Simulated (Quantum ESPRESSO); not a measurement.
# A series of runs on Pt (Fm-3m, 1 atom in the cell)

```
Pt
1.0
   -1.97158     0.00000     1.97158
    0.00000     1.97158     1.97158
   -1.97158     1.97158     0.00000
Pt
1
Direct
  0.00000   0.00000   0.00000
```

Base run A: Quantum ESPRESSO 7.5 with PBE, PSlibrary PAW (PBE) pseudopotentials, self-consistent single point.

Its settings: ecutwfc = 45 Ry; ecutrho = 450 Ry; occupations = smearing; smearing = marzari-vanderbilt; degauss = 0.0147 Ry; potentials = {Pt: Pt.pbe-n-kjpaw_psl.1.0.0.UPF}; K_POINTS = automatic 19 19 19 0 0 0; conv_thr = 1e-11 Ry; mixing_beta = 0.3.

The starting cell comes from a database of computed structures (which also holds hypothetical and non-ambient phases and stackings), without a prior relaxation at this level. Spin polarisation is off. In the base run, with a pressure of about 6 GPa the cell is away from its equilibrium volume at this level.

Total energies depend on the potentials, the functional and any Hubbard or dispersion term, so they are compared only between runs that share all of them.

Runs:
- B: pseudopotentials: {Pt: Pt.pbe-n-kjpaw_psl.1.0.0.UPF} → {Pt: Pt.pz-n-kjpaw_psl.1.0.0.UPF} [LDA (PZ)]
- C: input_dft: default → pbesol [PBEsol]
- D: input_dft: default → rpbe [RPBE]
- E: input_dft: default → revpbe [revPBE]
- F: input_dft: default → blyp [BLYP]
- G: input_dft: default → wc [Wu-Cohen GGA]
- H: input_dft: default → pw91 [PW91]
- I: input_dft: default → vdw-df2 [vdW-DF2]
- J: input_dft: default → vdw-df-cx [vdW-DF-cx]
- K: input_dft: default → rvv10 [rVV10]

```json
[
 {"run": "A", "pressure (GPa)": "6.43"},
 {"run": "B", "pressure (GPa)": "-9.27"},
 {"run": "C", "pressure (GPa)": "-4.09"},
 {"run": "D", "pressure (GPa)": "10.62"},
 {"run": "E", "pressure (GPa)": "9.43"},
 {"run": "F", "pressure (GPa)": "___"},
 {"run": "G", "pressure (GPa)": "-1.79"},
 {"run": "H", "pressure (GPa)": "7.17"},
 {"run": "I", "pressure (GPa)": "31.45"},
 {"run": "J", "pressure (GPa)": "___"},
 {"run": "K", "pressure (GPa)": "16.01"}
]
```

Fill in the missing entries.


- F, pressure (GPa): 21.38
- J, pressure (GPa): -2.24
